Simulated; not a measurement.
**A constructed model of the (111)A surface of zinc-blende ZnS (in the relaxation 1 S–S bonds broke), Zn-terminated, 2x2 S adatom at T4 (bottom of the slab: 2 H on 4 bottom sites)**

The numbers are results of PBE (plane waves to 420 eV, PAW), not measurements.

Slab: 35 atoms, 13.0 Å thick at the start with caps and adatoms (thin: gaps and levels are the slab's own); k 3x3x1, smearing 0.025 eV, dipole-corrected; 8 atoms held, the rest relaxed; held to the start's symmetry, so lower structures may exist; no spin, no spin-orbit, no U. In PBE it lies 0.05 eV a 1x1 cell over the lowest computed structure of the same composition (2x2 S adatom at H3).

```
Item                                                               Value
-----------------------------------------------  -----------------------
gap of the slab on its k-mesh                                    1.50 eV
highest filled level below the top vacuum level                  5.82 eV
energy released by relaxation                                    4.20 eV
cost                                             roughly 23 core-minutes
```
